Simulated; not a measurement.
A run: Pd with a change (uniaxial strain ε_zz = +3.00 %); Kohn–Sham DFT with the PBE functional, run with PAW and 420 eV plane waves, no spin-orbit coupling.

Input:

Input:
```yaml
crystal:
  lattice:
    - [0, 1.9727453715, 2.0319277326]
    - [1.9727453715, 0, 2.0319277326]
    - [1.9727453715, 1.9727453715, 0]
  atoms:
    - { symbol: Pd, position: [0, 0, 0] }
basis: { ecutwfc: 420, ecutrho_ratio: 4, xc_grid: 2, fft_grid_basis: typed }
kpoints: { mp_grid: { grid: [29, 29, 29] } }
hamiltonian:
  xc: pbe
  dispersion: none
  pseudopotentials: { kind: paw }
scf: { occupations: { method: fermi_dirac, width: 0.1 }, convergence: { dr2_threshold: 0.0000000001 } }
relax: { f_tol: 0.005, max_steps: 50 }
output: { forces: true, stress: true }
checkpoint: { write: state.ck, write_every: 1000 }
```

Output (explanatory and most iteration lines left out):

```
Relaxation: its limit of steps is 50 (relax.max_steps)
Pseudopotential: Pd, paw, valence charge 18
Crystal: 1 atoms, lattice volume = 15.815 Å³
Basis set: ecut = 420 eV, 315 PW (Γ), exchange–correlation on 40×40×40 points (8 copies of the dense FFT grid, shifted against one another)
Bands: 13, of which v1, the nominal top of the filled ones, is band 9 counted from 1 (8 counted from 0)
Symmetry: 16 space group operations
Space group: I4/mmm (ITA 139), of the structure as read, at distance tolerance 2.5e-5 Å
k-points: 1800 of 24389
Functional: x = pbe(κ = 0.804, μ = 0.2195149727645171), c = pbe(β = 0.06672455060314922)
SCF iter   1: F=—  HF=-6972.877437 eV  |F-HF|=—  |Δ(HF+E_count)|=         —  Δρ=3.25e-3  dr2=7.79e-4  ethr=1.77e-3  ⟨swp⟩=5.0  Hψ=135846  notcnv=0
SCF iter   2: F=—  HF=-6972.877359 eV  |F-HF|=—  |Δ(HF+E_count)|=   7.76e-5  Δρ=1.52e-3  dr2=9.22e-5  ethr=4.33e-6  ⟨swp⟩=1.2  Hψ=38511  notcnv=0
SCF 1 converged in 7 iterations: F = -6972.877479 eV  dr2 = 3.95e-11
relax step   1: F+E_penalty+E_count = -6972.87747886 eV  Δ(F+E_penalty+E_count) = +0.000e0 eV  max|allowed force component| = 0.000e0 eV/Å  Δτ_max = 0.0000 Å  (7 SCF iters, accepted)
SCF converged after 7 iterations
Free energy (F): -6972.877479 eV
Internal energy: -6972.810569 eV  (E = F + TS)
E sigma→0 (E₀):  -6972.844024 eV
Entropy (-TS):   -0.066910 eV (-66.910 meV/atom)
Fermi energy:    18.051774 eV
--- Forces (eV/Å), atoms counted from 1 ---
  atom   1  Pd     0.00000000    -0.00000000     0.00000000
--- Stress (GPa, compression-positive) ---
       -3.970658       0.000000       0.000000
        0.000000      -3.970658      -0.000000
       -0.000000      -0.000000      -5.513823
  P = ⅓ Tr σ = -4.4850 GPa (-44.850 kbar)
--- Relaxed structure (1 steps of the walk, 1 accepted, 0 SCFs on fresh bases) ---
  atoms:
    - { symbol: Pd, position: [0.0, 0.0, 0.0] }
```

Stability against distortions was not tested. The final runs are not spin-polarised. The cell was made from Pd in the fcc (Cu type) structure (space group Fm-3m, No. 225) by this change: uniaxial strain ε_zz = +3.00 %. Pd lies near a magnetic instability that expansion can trigger; it was not tested.
